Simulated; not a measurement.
Structures of equal composition on the (113) surface of germanium: 1 pair of surface atoms bonded, H on a paired Ge at depth 0.0 Å, Cl on the other 3 dangling bonds; 1 pair of surface atoms bonded, H on a one-bond Ge at depth 0.4 Å, Cl on the other 3 dangling bonds. The slabs share one bottom face, and each structure is named by its start. These are constructed structures in small cells; real faces may alloy, dewet or reconstruct in larger ones, and not all known structures of the face are among them. Slabs of about 14 Å with all that they carry, Fermi-Dirac smearing of 0.025 eV. Bottom of the slabs: built like the top, H on every dangling bond, free. Relaxed from the named starts with such symmetry as they have, on meshes of like density; energies extrapolated to zero smearing; no spin-orbit coupling, no U. Spin-polarised runs, if any, are marked in brackets, and their order is one that fits the cell; the others ran without spin. Where a second, spin-polarised start was run, the lower counts.

The numbers are results of PBE (plane waves to 420 eV, PAW), not measurements.

Problem. Order them by energy per 1x1 cell (lowest first) at the level PBE.

Solution. 1 pair of surface atoms bonded, H on a paired Ge at depth 0.0 Å, Cl on the other 3 dangling bonds (0.000 eV, gap 0.73 eV on the mesh), 1 pair of surface atoms bonded, H on a one-bond Ge at depth 0.4 Å, Cl on the other 3 dangling bonds (0.014 eV, gap 0.77 eV on the mesh)
